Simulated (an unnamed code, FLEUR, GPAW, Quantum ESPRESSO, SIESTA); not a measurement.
# Code comparison for Lu (P1, 4 atoms in the cell)

Self-consistent single point.

```xyz
4
Lattice="3.4926 0.0000 0.0000 -1.7463 3.0247 0.0000 0.0000 0.0000 11.2376" Properties=species:S:1:pos:R:3 pbc="T T T"
Lu    -0.0577    -0.0478    -0.0047
Lu    -0.0254    -0.0077     5.6912
Lu     0.0701     2.0330     2.7763
Lu     1.7594     1.0472     8.3936
```

All programs got the same cell, k-point mesh and kind of occupations (in the unnamed code's words: kpoints.mp_grid.grid = 5 5 2; scf.occupations.method = gaussian; scf.occupations.width = 0.1 eV); potentials, basis and cutoffs are each program's usual ones.

```csv
code,model,pressure (GPa),largest force (eV/Å),k-points,cutoff
unnamed code,"PBE, default PAW files",-0.89,0.377,26,420 eV
SIESTA,"GGA PBE, numerical atomic orbitals TZP, PseudoDojo PBE standard norm-conserving potentials (rewritten from UPF to PSML)",-3.16,0.317,28,grid 350 Ry
Quantum ESPRESSO,"PBE, PSlibrary PAW (PBE) pseudopotentials",-0.62,0.374,26,50 Ry
GPAW,"PBE, GPAW PAW datasets PBE (gpaw-data 1.0.1)",-0.82,0.385,26,800 eV
FLEUR,"PBE, all-electron FLAPW (FLEUR), scalar-relativistic valence",–,0.381,26,Kmax 3.8 1/bohr
```

Size of the force on each atom (eV/Å): Sizes of forces hide their directions.

```
code                Lu1    Lu2    Lu3    Lu4
----------------  -----  -----  -----  -----
unnamed           0.239  0.377  0.288  0.316
SIESTA            0.240  0.317  0.261  0.299
Quantum ESPRESSO  0.235  0.374  0.285  0.313
GPAW              0.240  0.385  0.292  0.321
FLEUR             0.241  0.381  0.290  0.319
```

A dash marks a value that a program does not give, or that is left out as unsure.

The spread over the programs that give each value: pressure within 2.54 GPa; largest force within 0.068 eV/Å.

The starting cell was generated: these elements placed on a structure prototype, without a prior relaxation; it need not be a known phase or ordering of this composition. Its atoms were displaced at random from the sites of space group no. 194. On the unnamed code's run: Spin-orbit coupling is off. Without a gap this mesh is coarse (it stands for a supercell whose shortest vector is 17 Å).

Task: Why do the programs differ, and what cannot be compared?

Result: Differences of this kind can come from the potentials, where these differ, and from what each basis and cutoff leave unconverged. The valence holds different numbers of electrons (unnamed code 100, SIESTA 100, Quantum ESPRESSO 44, GPAW 100, FLEUR 100). The zero of total energies and Fermi levels follows the potentials and each program's conventions, so they are not compared here. SIESTA uses small atom-centred bases, whose incompleteness enters pressures, forces and empty levels differently from a plane-wave cutoff. FLEUR treats all electrons, but the usual bases taken here (sphere radii, linearisation, local orbitals, empty states) were not tested for convergence, so the values are no reference for the others. The unnamed code's pressure is given at a fixed set of plane waves, as the other plane-wave codes print theirs; with its correction for the finite basis it is -0.85 GPa. The programs reduce the same mesh by symmetry to different extents, which changes the work and not the result. In the pressure, SIESTA (by 2.34) lies more than 1 GPa from the median of the plane-wave programs.

The shared mesh is coarse (it stands for a supercell whose shortest vector is 17 Å), so the values are not converged in it.

Left out of this page: ABINIT (stopped by limits of time or memory); CP2K (unsound by tests on forces, stress, charge or solver warnings); Elk (not drawn, or without a comparable value).

Keys are those of the unnamed code.
